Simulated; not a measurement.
Consider CsSnBr3 in the cubic perovskite structure (space group Pm-3m, No. 221; a = 5.896 Å). Axes: x, y, z lie along the cube axes.

(Cell as relaxed with PBE.)

Levels (PAW): PBE (420 eV, no spin-orbit coupling); PBEsol (420 eV, spin-orbit coupling left out).

Each level relaxes its own structure.

```csv
base,PBE,PBEsol
volume per atom,41.00 Å³,38.31 Å³
lattice parameter a,5.896 Å,5.764 Å
band gap,0.65 eV,0.22 eV
```

Perturbation: compressive biaxial strain of 3.18 % in the plane normal to [110], as in epitaxy on a mismatched substrate; the out-of-plane cell vector and the atoms relax.

```csv
quantity,PBE,PBEsol
energy relative to the base (free energy F),+9.1 meV/atom,…
"pressure (mean of the normal stresses, compression positive)",0.8 GPa,…
band gap,0.31 eV,…
```

Question: Given the PBE results, estimate those of PBEsol.

Answer: 
- energy relative to the base (free energy F), PBEsol: +9.4 meV/atom
- pressure (mean of the normal stresses, compression positive), PBEsol: 0.9 GPa
- band gap, PBEsol: zero

PBE's energy relative to the base lies 0.4 meV/atom below PBEsol's; they disagree on the band gap. Neither level is exact; PBEsol is the comparison here, not a measurement.

No phonon test of stability was made. All final runs are without spin polarisation. Many cubic perovskites are stable only at high temperature; tilts and polar distortions were not tested. Gaps under 0.05 eV, about the width of the smearing, are given as zero. A zero or small gap of CsSnBr3 can be the functional's error rather than a property of the material.
